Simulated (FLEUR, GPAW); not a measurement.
A FLEUR input for a self-consistent single point of Na2Se (P1, 3 atoms in the cell) (DFT, PBEsol, all-electron FLAPW (FLEUR), scalar-relativistic valence):

Input of the input generator:

```
Na2Se FLAPW
&input film=f /
-0.0000000000 3.3797750000 3.3797750000
3.3797750000 -0.0000000000 3.3797750000
3.3797750000 3.3797750000 -0.0000000000
1.8897261246
1.0 1.0 1.0

3
11 0.2396520000 0.2428870000 0.2621180000
11 0.7564310000 0.7300720000 0.7525900000
34 0.0039170000 0.0270410000 -0.0147080000

&comp jspins=1 /
&exco xctyp='PBEs' /
&kpt div1=7 div2=7 div3=7 /
&end /
```

```xml
<?xml version="1.0" encoding="UTF-8" standalone="no"?>
<fleurInput fleurInputVersion="0.39">
   <comment>
      Na2Se FLAPW                                                                                         
   </comment>
   <calculationSetup>
      <cutoffs Kmax="4.0" Gmax="16.0" GmaxXC="16.0" numbands="0"/>
      <scfLoop itmax="80" minDistance="0.00001" maxIterBroyd="99" imix="Anderson" alpha="0.05" precondParam="0.0" spinf="2.0"/>
      <coreElectrons ctail="T" frcor="F" kcrel="0" coretail_lmax="0"/>
      <xcFunctional name="PBEs" relativisticCorrections="F"/>
      <magnetism jspins="1"/>
      <soc l_soc="F" theta="0.0" phi="0.0" spav="F"/>
      <expertModes spex="0" secvar="F"/>
      <geometryOptimization l_f="T" forcealpha="1.0" forcemix="BFGS" epsdisp="0.00001" epsforce="0.00001"/>
      <ldaU l_linMix="F" mixParam="0.05" spinf="1.0"/>
   </calculationSetup>
   <cell>
      <bzIntegration valenceElectrons="34.0" mode="hist" fermiSmearingEnergy="0.00183747">
         <kPointListSelection listName="default-1"/>
         <!-- k-points included here -->
         <xi:include xmlns:xi="http://www.w3.org/2001/XInclude" href="kpts.xml"> </xi:include>
      </bzIntegration>
      <!-- symmetry operations included here -->
      <xi:include xmlns:xi="http://www.w3.org/2001/XInclude" href="sym.xml"> </xi:include>
      <bulkLattice scale="1.0">
         <bravaisMatrix>
            <row-1>    0.0000000000000000     6.3868491127699647     6.3868491127699647</row-1>
            <row-2>    6.3868491127699647     0.0000000000000000     6.3868491127699647</row-2>
            <row-3>    6.3868491127699647     6.3868491127699647     0.0000000000000000</row-3>
         </bravaisMatrix>
      </bulkLattice>
   </cell>
   <atomSpecies>
      <species name="Sodium (Na)" element="Na" atomicNumber="11">
         <mtSphere radius="2.04" gridPoints="705" logIncrement="0.016"/>
         <atomicCutoffs lmax="8" lnonsphr="6"/>
         <electronConfig flipSpins="F">
            <coreConfig>(1s1/2)</coreConfig>
            <valenceConfig>(2s1/2) (2p1/2) (2p3/2) (3s1/2)</valenceConfig>
            <stateOccupation state="(3s1/2)" spinUp="0.5" spinDown="0.5"/>
         </electronConfig>
         <energyParameters s="3" p="3" d="3" f="4"/>
         <lo type="SCLO" l="0" n="2" eDeriv="0"/>
         <lo type="SCLO" l="1" n="2" eDeriv="0"/>
      </species>
      <species name="Selenium (Se)" element="Se" atomicNumber="34">
         <mtSphere radius="2.68" gridPoints="925" logIncrement="0.014"/>
         <atomicCutoffs lmax="10" lnonsphr="8"/>
         <electronConfig flipSpins="F">
            <coreConfig>(1s1/2) (2s1/2) (2p1/2) (2p3/2) (3s1/2) (3p1/2) (3p3/2)</coreConfig>
            <valenceConfig>(4s1/2) (3d3/2) (3d5/2) (4p1/2) (4p3/2)</valenceConfig>
            <stateOccupation state="(4p1/2)" spinUp="0.6666666666667" spinDown="0.6666666666667"/>
            <stateOccupation state="(4p3/2)" spinUp="1.3333333333333" spinDown="1.3333333333333"/>
         </electronConfig>
         <energyParameters s="4" p="4" d="3" f="4"/>
         <lo type="HELO" l="2" n="4" eDeriv="0"/>
      </species>
   </atomSpecies>
   <atomGroups>
      <atomGroup species="Sodium (Na)">
         <relPos label="                   1">.2396520000 .2428870000 .2621180000</relPos>
         <force calculate="T" relaxXYZ="TTT"/>
      </atomGroup>
      <atomGroup species="Sodium (Na)">
         <relPos label="                   2">-.2435690000 -.2699280000 -.2474100000</relPos>
         <force calculate="T" relaxXYZ="TTT"/>
      </atomGroup>
      <atomGroup species="Selenium (Se)">
         <relPos label="                   3">.0039170000 .0270410000 -.0147080000</relPos>
         <force calculate="T" relaxXYZ="TTT"/>
      </atomGroup>
   </atomGroups>
   <output dos="F" band="F" slice="F">
      <checks vchk="F" cdinf="F"/>
      <bandDOS minEnergy="-.5*Htr" maxEnergy="0.5*Htr" sigma="0.015" storeEVData="T"/>
      <vacuumDOS vacdos="F" integ="F" star="F" nstars="0" locx1="0.0" locy1="0.0" locx2="0.0" locy2="0.0" nstm="0" tworkf="0.0"/>
      <unfoldingBand unfoldBand="F" supercellX="1" supercellY="1" supercellZ="1"/>
      <plotting iplot="0" polar="F">
         <plot TwoD="T" vec1="  1.0  0.0  0.0" vec2="  0.0  1.0  0.0" vec3="  0.0  0.0  1.0" zero="  0.0  0.0  0.0" file="plot"/>
      </plotting>
      <chargeDensitySlicing numkpt="0" minEigenval="0.0" maxEigenval="0.0" nnne="0" pallst="F"/>
      <specialOutput eonly="F"/>
      <magneticCircularDichroism mcd="F" energyLo="-10.0" energyUp="0.0"/>
   </output>
  <!-- We include the file relax.xml here to enable relaxations (see documentation) -->
  <xi:include xmlns:xi="http://www.w3.org/2001/XInclude" href="relax.xml"> <xi:fallback/> </xi:include>
</fleurInput>
```

Translate this input to GPAW.

This is the input that was run; spellings and numerical settings could be chosen otherwise.

```python
from ase import Atoms
from ase.units import GPa
from gpaw import GPAW, PW, FermiDirac

atoms = Atoms(['Na', 'Na', 'Se'],
              cell=[[0.000000, 3.379775, 3.379775],
                    [3.379775, 0.000000, 3.379775],
                    [3.379775, 3.379775, 0.000000]],
              positions=[[1.706803, 1.695870, 1.630873],
                         [5.011064, 5.100151, 5.024046],
                         [0.041683, -0.036471, 0.104631]],
              pbc=True)

calc = GPAW(mode=PW(850),
            xc='PBEsol',
            kpts=(7, 7, 7),
            occupations=FermiDirac(0.05),
            nbands=-8,
            convergence={'density': 1e-05, 'bands': -6},
            symmetry={'symmorphic': False, 'tolerance': 0.0005},
            maxiter=120,
            txt='-')

atoms.calc = calc

energy = atoms.get_potential_energy()
print('Energy (eV):', round(energy, 6))
forces = atoms.get_forces()
print('Forces (eV/Ang):')
print(forces.round(5))
stress = atoms.get_stress()
print('Stress (GPa, Voigt):', (stress / GPa).round(4))
```

Basis settings and potentials, where a program has them, do not carry over. This input uses DFT PBEsol, plane waves, GPAW PAW datasets PBEsol (made by gpaw-setup).

The starting cell comes from a database of computed structures (which also holds hypothetical and non-ambient phases and stackings), without a prior relaxation at this level. For this run, on top of that: atoms moved at random.
